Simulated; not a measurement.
Base system: WC (space group P-6m2, No. 187; a = 2.912 Å, c = 2.836 Å).

Computed with r2SCAN, scalar-relativistic without spin-orbit coupling.

One change was made to it. Results:

The shortest interatomic distance grows by 0.741 bohr (4.157 bohr → 4.898 bohr); the band gap stays zero; the c/a ratio decreases by 0.224 to 0.750.

**Question.** Which of these changes matches the shifts?
A) C → Ru
B) C → Pb
C) C → B

**Answer.** A, C → Ru. For comparison, the shortest interatomic distance in the other runs: C → Pb gives 5.475 bohr; C → B gives 4.301 bohr.

No phonon test of stability was made. As relaxed here, PbW and WB are hypothetical phases, not in the database extracts checked. For RuW in this form, whether it has been made was not checked. The final runs are not spin-polarised. An odd electron count without spin: WB. RuW and PbW changed shape or symmetry markedly on relaxing and may have left the parent's structure type. PbW has a high density of states at the Fermi level and may be magnetic at this level.
